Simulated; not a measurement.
Competing hops of Ru-vacancy pair in bcc W, neutral cell

System: Ru-vacancy pair (Ru on one host W site, one W site vacant) in bcc W (neutral cell). Level of theory: PBE, PAW (plane waves to 420 eV).

Settings: 36 host sites (3×3×2 conventional cells, only 6.37 Å along the short axis), the relaxed PBE lattice, a 2×2×3 k-point mesh shifted by half a step, smearing 0.10 eV, spin-restricted, no image-charge correction. The cell holds one Ru atom: the second Ru beside the jumping W atom at its start is a periodic image, and after that jump the vacancy lies between Ru and this image, so the route's barriers and end energy carry an unmeasured cell-size error. No zero-point or tunnelling terms. Spin-orbit coupling is left out. Forms of the defect that were not tried may lie lower.

Barriers: single points on a 3×3×5 k-point mesh shifted by half a step at the bands' geometries (they differ from the bands' own by up to 0.18 eV, and are uncertain by about as much).

```csv
Route,Start site over the lowest site run (eV),Hop (Å),Forward barrier (eV),Backward barrier (eV),Neighbours at the start,Neighbours at the saddle,Saddle order,"Forward, on the band's own sampling (eV)"
Ru and the vacancy change places (Ru-vacancy distance between ideal sites 2.76 Å throughout),0.00,2.75,1.28,1.28,"3 W at 2.74, 3 W at 2.76, W at 2.77, 3 W at 3.15, 2 W at 3.18, W at 3.22 Å","4 W at 2.67, 2 W at 2.69, 2 W at 3.38, 4 W at 3.39 Å","not checked, on a symmetry element",1.10
one W atom jumps into the vacancy from a nearby W site (Ru-vacancy distance between ideal sites 2.76 → 3.18 Å),0.00,2.69,1.55,1.42,"Ru at 3.15, Ru at 3.22; 2 W at 2.73, W at 2.75, 4 W at 2.76, 2 W at 3.15, 2 W at 3.19 Å","Ru at 2.67; 2 W at 2.65, 2 W at 2.75, W at 2.76, W at 3.16, 2 W at 3.29 Å","not checked, on a symmetry element",1.41
```

Paths come from CI-NEB runs. Of the routes that converged and passed our checks, the lowest saddle point lies 1.28 eV above the lowest of the sites run (Ru and the vacancy change places (Ru-vacancy distance between ideal sites 2.76 Å throughout)); other sites, such as split forms, and other routes may lie lower. A band can be held on a symmetry element, so unchecked saddle points there may be too high.
